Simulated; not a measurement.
## Electron-phonon data for Ti2N (P4_2/mnm)

```xyz
6
Lattice="4.9033 0.0000 0.0000 0.0000 4.9033 0.0000 0.0000 0.0000 3.0018" Properties=species:S:1:pos:R:3 pbc="T T T"
Ti     3.9081     0.9952     1.5009
Ti     0.9952     3.9081     1.5009
Ti     1.4565     1.4565     0.0000
Ti     3.4468     3.4468     0.0000
N      2.4516     2.4516     1.5009
N      0.0000     0.0000     0.0000
```

Computed with PBEsol, DFPT electron-phonon coupling, linearised Boltzmann equation (plane waves, PAW, scalar-relativistic). How the cell was made: relaxed with this functional, without spin-orbit coupling.

The resistivity at 300 K is 32 (x), 32 (y), 12.1 (z) μΩ·cm and the electron mean free path at 300 K (weighted by the current that each state carries) is 6.3 (x), 6.3 (y), 6.5 (z) nm.

A metal at this level (no band gap). Only scattering by harmonic phonons is included (no impurities, grain boundaries, electron-electron scattering or thermal expansion). Spin-orbit coupling is left out. Halving the electron mesh (20x20x28) moves the resistivity by up to 8 % at 300 K, the mean free path by up to 6 %. Smearing 0.20 eV; phonons on a 3x3x5 q mesh, which this run doesn't test and which matters most at low temperature.

Formula and space group known from diffraction (Crystallography Open Database), not checked to be the room-temperature form: Ti2N (P4_2/mnm).
